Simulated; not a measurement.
**Energy of PdGe2 (space group No. 191) less that of PdGe2 (space group No. 225), by level of theory**

Both crystals are hypothetical: PdGe2 set in the AlB2 structure (No. 191) and in the fluorite structure (No. 225). No measured value is used here.

Put these levels in order of the energy of PdGe2 (space group No. 191) less that of PdGe2 (space group No. 225) that they give for PdGe2, smallest first: PBE, PBE-D3(BJ), PBEsol.

PBE-D3(BJ) (292 meV/atom), PBE (326 meV/atom), PBEsol (335 meV/atom)

PBE-D3(BJ): a distance lies near a switch of the dispersion term, which can move the cell. Each level is taken at its own relaxed cell. The program's density-functional and Hartree–Fock values are scalar-relativistic unless marked +SOC, with PAW data made under PBE.
